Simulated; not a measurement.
**How the equilibrium lattice constant a of MgTe (model structure, started from the NiAs type, P6₃/mmc, No. 194, 4 atoms in the cell) moves with the method**

No measured value is used here.

```
level (code)         value (Å)
-------------------  ---------
PBE             4.232
PBEsol          4.179
PBE-D3(BJ)        ___
```

Question: What belongs in the gaps?

Answer: 
- PBE-D3(BJ), value (Å): 4.158

The program's density-functional and Hartree–Fock values are scalar-relativistic unless marked +SOC, with PAW data made under PBE.

A model structure was made by putting elements into a prototype or built by hand; it is no filed structure, need not be a known phase, and can be a saddle point held by its symmetry.
